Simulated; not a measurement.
The parent structure is Cd in the hcp (Mg type) structure (space group P6_3/mmc, No. 194; relaxed with 0.1 eV smearing).

```xyz
2
Lattice="3.0294 0.0000 0.0000 -1.5147 2.6236 0.0000 0.0000 0.0000 5.7589" Properties=species:S:1:pos:R:3 pbc="T T T"
Cd     1.5147     0.8745     4.3192
Cd     0.0000     1.7490     1.4397
```

Cartesian axes are those of the cell as printed.

The values are results of an electronic-structure code, PBE, PAW, cutoff 420 eV, no spin-orbit coupling, not measurements.

Perturbation: the cell is compressed by 3.00 % along z with no lateral relaxation, atoms relaxed at fixed cell.

Task: Predict the stress tensor and what it implies for the stiffness.

Result: Stress of the strained cell less that of the base (GPa, compression positive):
```
    1.0     0.0     0.0
    0.0     1.0     0.0
    0.0     0.0     1.3
```

Then −Δσ_ii/ε with ε = -0.0300 gives secant stiffness values (nonlinear terms included at this strain): C33 ≈ 44 GPa, C13 ≈ 34 GPa and C23 ≈ 34 GPa.

No phonon test of stability was made.
